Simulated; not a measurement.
**Cubic perovskite BaZrO3**

Computed with PBE0 (plane waves, PAW).

Run with plane-wave cutoff 460 eV, 6×6×6 k mesh, Fermi–Dirac smearing 0.01 eV, scalar-relativistic PAW data made under PBE.

Cell: measured lattice: a = 4.1910 Å, b = 4.1910 Å, c = 4.1910 Å, α = 90.00°, β = 90.00°, γ = 90.00°.

```
Item                                                               Value
-------------------------------------------  ---------------------------
band gap                                     5.47 eV (on the SCF k mesh)
smallest direct gap on the k points sampled                      5.73 eV
```

Measured, for comparison: band gap 5.3 eV (temperature not stated, no zero-point or thermal correction, first of three measured values (5.3, 4.86, 4.8); as tabulated in Lindman et al. (2015), arXiv:1503.06612).

Note: cell and atoms aren't relaxed at this level.

Spin–orbit coupling is not included.

Computed values are for the static lattice.

Computing time: roughly 4 core-minutes.

The program is an electronic-structure code.
